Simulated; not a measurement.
Three (001) junctions of the rock salt type, all on the lattice of BaO.

Plane-wave PAW runs of the program at 420 eV without spin–orbit coupling: superlattices relaxed at PBE give the line-up of the potential, and HSE06 the edges of the strained bulks, on coarser meshes and at the points of PBE's edges. Conduction edges are the lowest valleys, and lattices are PBE's, which mostly lie over measured ones. Materials are held in the type named, stable or not, and perovskites are cubic and untilted by symmetry.

```tsv
junction	valence offset (eV)	conduction offset (eV)
LiBr less CaS	-1.00	+1.73
MgSe less LiBr	+1.90	-1.65
```

What does the direct junction give for MgSe less CaS, and how well does transitivity hold?

Valence +0.99 eV and conduction +0.17 eV. The two steps sum to +0.90 eV for the valence edge, so the direct junction departs by +0.09 eV. The bulk edges cancel in the sum, so the departure lies in the three line-ups (interface dipoles, layer thickness, mesh).
